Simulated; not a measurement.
Convergence study of the plane-wave cutoff for CdI₂ (P3m1, 3 atoms in the cell)

```xyz
3
Lattice="2.1306 -3.6903 0.0000 2.1306 3.6903 0.0000 0.0000 0.0000 6.8943" Properties=species:S:1:pos:R:3 pbc="T T T"
Cd     0.0000     0.0000     0.0500
I      2.1306     1.2301     1.7167
I      2.1306    -1.2301     5.1776
```

Method of the run: PBE (plane waves, PAW).

Base settings: basis.ecutwfc = 30.9 Ry; kpoints.mp_grid.grid = 7 7 4; hamiltonian.xc = pbe; hamiltonian.pseudopotentials = {kind: paw} (the program's default PAW files); scf.occupations.method = fermi_dirac; scf.occupations.width = 0.0007 Ry.

The second cell is the first with its lattice scaled by 0.98.

The mesh stays at the base's, so the ladder's end is converged at best in this setting alone.

The first pressure column holds the program's estimate of the finite-basis (Pulay) stress, which hides part of the cutoff error; the other is without it.

Only quantities that move along the ladder and can be compared are tabulated.

The count of work is k-points × plane waves × bands × iterations; it is no time. 

The starting cell has typed, rounded lattice constants, without a prior relaxation at this level. Its lattice was rescaled by up to half a per cent. One atom was moved a little off its site on purpose.

| basis.ecutwfc | free energy less the last step's (meV/atom) | energy of the compressed cell less the first (meV/atom) | pressure (GPa) | pressure without the Pulay estimate (GPa) | largest difference of a force vector from the last step's (eV/Å) | count of work / last |
|---|---|---|---|---|---|---|
| 10.7 Ry | 93001.60 | 216.03 | 4.22 | -1574.90 | 0.995 | 0.068 |
| 12.5 Ry | 35096.31 | 49.36 | 4.31 | -712.68 | 0.871 | 0.080 |
| 14 Ry | 15331.97 | 81.56 | -3.24 | -353.20 | 0.590 | 0.093 |
| 15.4 Ry | 7001.58 | 12.06 | 3.72 | -180.79 | 0.261 | 0.091 |
| 16.9 Ry | 2863.99 | 62.92 | 2.02 | -83.91 | 0.176 | 0.11 |
| 18.4 Ry | 1139.57 | 38.51 | 1.50 | -37.74 | 0.059 | 0.13 |
| 21.7 Ry | 117.89 | 34.24 | 1.41 | -4.32 | 0.005 | 0.16 |
| 24.6 Ry | 10.83 | 34.20 | 1.41 | 0.75 | 0.000 | 0.19 |
| 27.9 Ry | 2.22 | 34.39 | 1.42 | 1.40 | 0.001 | 0.23 |
| 30.9 Ry | 1.54 | 34.36 | 1.42 | 1.39 | 0.000 | 0.27 |
| 33.8 Ry | 0.72 | 34.35 | 1.41 | 1.39 | 0.000 | 0.31 |
| 37.1 Ry | 0.29 | 34.35 | 1.41 | 1.41 | 0.000 | 0.36 |
| 41.5 Ry | 0.18 | 34.35 | 1.41 | 1.41 | 0.000 | 0.42 |
| 46.3 Ry | 0.11 | 34.35 | 1.41 | 1.41 | 0.000 | 0.50 |
| 54 Ry | 0.08 | 34.35 | 1.41 | 1.41 | 0.000 | 0.63 |
| 61.7 Ry | 0.04 | 34.35 | 1.41 | 1.41 | 0.000 | 0.76 |
| 74.2 Ry | 0.00 | 34.35 | 1.41 | 1.41 | 0.000 | 1.0 |

Coarsest basis.ecutwfc that holds the free energy within 1 meV/atom of the last step, with all finer ones: 33.8 Ry, at 0.31 of the last step's count of work; the step before is off by 1.5 meV/atom.

Coarsest basis.ecutwfc that holds the pressure within 0.5 GPa of the last step, with all finer ones: 18.4 Ry, at 0.13 of the last step's count of work; the step before is off by 0.60 GPa.

Coarsest basis.ecutwfc that holds the energy of the compressed cell less the first within 2 meV/atom of the last step, with all finer ones: 21.7 Ry, at 0.16 of the last step's count of work; the step before is off by 4.2 meV/atom.

The energy difference between the two cells stays within 1 meV/atom of the last step's from 21.7 Ry on, the total only from 33.8 Ry on: much of the error is common to both cells and cancels.

At the lowest cutoff the pressure without the Pulay estimate lies 1580 GPa under the last step's, the usual sign of Pulay stress in an incomplete plane-wave basis.

Keys are those of the program.
